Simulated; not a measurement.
**PbI2 (R-3m): band-edge transport data**

Input:

```xyz
3
Lattice="2.2764 1.3143 7.0525 -2.2764 1.3143 7.0525 0.0000 -2.6285 7.0525" Properties=species:S:1:pos:R:3 pbc="T T T"
Pb     0.0000     0.0000     0.0000
I      0.0000     0.0000    15.9986
I      0.0000     0.0000     5.1590
```

Calculation: PBE+D3BJ with spin-orbit coupling, rigid bands (plane waves, PAW). Condition of this run: functional PBE, cell relaxed with it. How the cell was made: cell and atoms relaxed with PBE+d3bj.

```
Item                                                                                                                                                              Result
---------------------------------------------------------------------------------------------------------------------------------------  -------------------------------
band gap                                                                                                                                                         1.41 eV
electron conductivity mass (300 K, dilute)                                                                                                0.28 (x), 0.28 (y), 3.4 (z) mₑ
hole conductivity mass (300 K, dilute)                                                                                                   0.68 (x), 0.68 (y), 0.70 (z) mₑ
effective density of states N_c (300 K)                                                                                                                      1.1e19 cm⁻³
effective density of states N_v (300 K)                                                                                                                      1.2e19 cm⁻³
density-of-states mass, electrons                                                                                                                                0.57 mₑ
density-of-states mass, holes                                                                                                                                    0.62 mₑ
Seebeck coefficient, n-type 1e19 cm⁻³, 300 K                                                                                                                   -221 μV/K
best n-type power factor at 300 K for τ = 10 fs (best axis; densities from 1e16 to 1e21 cm⁻³ tried, whether or not they can be reached)      7.6 μW/(cm·K²) at 1e20 cm⁻³
Seebeck coefficient, p-type 1e19 cm⁻³, 300 K                                                                                                                    241 μV/K
```

Rigid bands; masses and Seebeck coefficients take one relaxation time τ for all states and one kind of carrier; polarons and phonon drag are left out. Geometry: cell and atoms relaxed with PBE+D3(BJ).

Formula and space group known from diffraction (Crystallography Open Database), not checked to be the room-temperature form: PbI2 (R-3m).
